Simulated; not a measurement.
Band offset of SrZrO3/BaZrO3 (001) on SrZrO3 by the potential line-up, from a (001) superlattice of 4 unit cells of SrZrO3 and 4 of BaZrO3 (both in the cubic perovskite type), in-plane lattice that of SrZrO3; the first cation plane of BaZrO3 is replaced by that of SrZrO3, so both interfaces are alike; the cell holds Sr5O24Zr8Ba3 (SrZrO3 held in this type, which need not be the stable form; untilted and non-polar, as the cell's symmetry holds it, where a distortion can lie lower). Offsets are the edge of BaZrO3 less that of SrZrO3.

Levels used, each named beside its values: PBE (plane waves to 420 eV, PAW); HSE06 (plane waves to 420 eV, PAW). Geometries and values that name no level are of the first. Scalar-relativistic, without spin–orbit coupling; PBE gaps are too small against experiment. Its k-point mesh 6×6×1, Fermi–Dirac width 0.01 eV. HSE06 ran on meshes of its own (5×5×5); its edges and gaps are taken over the mesh and over extra points off it, mostly where PBE has its edges.

```
quantity (eV)                                        SrZrO3  BaZrO3
---------------------------------------------------  ------  ------
valence edge over the bulk's mean potential (HSE06)   4.367   3.635
conduction edge over the same (HSE06)                 9.185   8.285
```

In the superlattice the mean electrostatic potential energy in BaZrO3 lies +0.599 eV against that in SrZrO3 (PBE).

Task: Work out the offsets and the type of alignment.

Result: Valence: 3.635 − (4.367) + (+0.599) = -0.13 eV. Conduction: 8.285 − (9.185) + (+0.599) = -0.30 eV. The junction is type II (staggered).
